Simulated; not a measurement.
Base system: YNbN₃ (hypothetical: elements put on the sites of a known structure type; space group R3c, No. 161; a = 5.631 Å, c = 14.307 Å (hexagonal axes); weakly magnetic (sensitive to the mesh)).

(Cell as relaxed with PBE.)

Levels (PAW): PBE (420 eV, no spin-orbit coupling); PBEsol (420 eV, no spin-orbit coupling).

Each level relaxes its own structure.

```tsv
quantity	PBE	PBEsol
volume per atom	13.10 Å³	?
lattice parameter a	5.631 Å	?
lattice parameter c	14.307 Å	?
band gap	zero	?
magnetic state	weakly magnetic (sensitive to the mesh)	?
largest site moment	0.26 μB	?
```

### Question
Predict the PBEsol column.

### Answer

- volume per atom, PBEsol: 12.65 Å³
- lattice parameter a, PBEsol: 5.586 Å
- lattice parameter c, PBEsol: 14.045 Å
- band gap, PBEsol: zero
- magnetic state, PBEsol: weakly magnetic (sensitive to the mesh)
- largest site moment, PBEsol: 0.25 μB

PBE's volume per atom lies 0.444 Å³ above PBEsol's (3.5 %); PBE's lattice parameter a lies 0.045 Å above PBEsol's (0.8 %); PBE's lattice parameter c lies 0.262 Å above PBEsol's (1.9 %); the two agree on the band gap and magnetic state. Neither level is exact; PBEsol is the comparison here, not a measurement.

Other magnetic orders were not ruled out. Whether these cells are dynamically stable was not tested.
